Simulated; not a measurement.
Effect of biaxial strain −0.88 %, plane normal [001], relaxed out of plane on MnSi

The reference is MnSi (space group P2_13, No. 198; a = 4.518 Å; ferromagnetic). Axes: x, y, z lie along the cube axes.

Now apply this change: compressive biaxial strain of 0.88 % in the plane normal to [001], as in epitaxy on a mismatched substrate; the out-of-plane cell vector and the atoms relax.

Method: DFT with PBE, PAW potentials and a 420 eV plane-wave cutoff, no spin-orbit coupling, earlier PAW set. k-mesh 10×10×10 (Γ-centred); smearing 0.05 eV (Fermi–Dirac).

The volume per atom decreases by 0.14 Å³ (11.53 Å³ → 11.39 Å³) and the space group goes from P2_13 (No. 198) to P2_12_12_1 (No. 19). The shortest interatomic distance falls by 0.0076 Å, from 2.279 Å to 2.272 Å and the energy goes up by 2.5 meV/atom. The pressure (mean of the normal stresses, compression positive) goes from zero to 2.7 GPa and the band gap is still zero. The magnetic state stays ferromagnetic and the largest site moment stays essentially unchanged (0.98 μB against 0.97 μB). The out-of-plane strain is +0.52 % (rough) and the mean in-plane stress (compression positive) is +4.0 GPa (rough).

Cost of the whole job for the changed cell (relaxation, final SCF and bands): around 13 core-minutes (rough).

The magnetic state is the one reached from the starting moments; the real material's order can differ, and small cells can't hold many antiferromagnetic ones. Without a gap, meshes like the base's 10×10×10 leave anisotropic stresses uncertain by several tenths of a GPa, and small strain energies with them. Whether these cells are dynamically stable was not tested.
